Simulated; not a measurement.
**Si3N4 (P6₃/m, No. 176): band gap by level of theory**

No measured gap is given here.

```
level (code)                           value (eV)  cell (Å³/atom)
------------------------  -----------------------  --------------
LDA                                    …           10.26
PBE                                 4.26           10.63
PBE-D3(BJ)                             …           10.46
r²SCAN                              5.00           10.40
r²SCAN-D4                           5.02           10.33
r²SCAN+rVV10                        4.97           10.37
HSE06                                  …           10.40
G0W0@PBEsol      6.40 ± 0.009 (indirect)           10.42
G0W0@PBEsol+SOC             6.40 ± 0.009           10.42
```

Q: Some entries are withheld; supply them.

A: 
- LDA, value (eV): 4.23
- PBE-D3(BJ), value (eV): 4.32
- HSE06, value (eV): 5.79

Computed values are for a static lattice.  A ± on a computed value is a rough bar: the spread of its extrapolation, a floor set from checks against published values, or a statistical error. LDA, PBE, PBE-D3(BJ), r²SCAN, r²SCAN-D4, r²SCAN+rVV10, HSE06: the gap is read on the k mesh or supercell of the run alone and can be too large. Values are at the level's own relaxed cell; HSE06 at the r²SCAN cell; G0W0@PBEsol at the measured cell; G0W0@PBEsol+SOC at the measured cell. K meshes differ between the levels. The program's density-functional and Hartree–Fock values are scalar-relativistic unless marked +SOC, with PAW data made under PBE.
